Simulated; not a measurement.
# How the c axis length of BaF2 (P6₃/mmc, No. 194, 6 atoms in the cell; start mp-8644; a measured phase of this formula has another space group) moves with the method

No measured value is used here.

| level (code) | value (Å) |
|---|---|
| LDA | 5.791 |
| PBE | 6.283 |
| PBEsol | 5.996 |
| PBE-D3(BJ) | 6.124 |
| r²SCAN | 6.010 |
| r²SCAN+rVV10 | 5.912 |

At all six levels the cell keeps the start's symmetry, so it can be a saddle point above a distorted one. Cutoffs differ between the levels. The program's density-functional and Hartree–Fock values are scalar-relativistic unless marked +SOC, with PAW data made under PBE.

A start named mp-… is a Materials Project structure, which need not be a measured phase.

The program is an electronic-structure code.
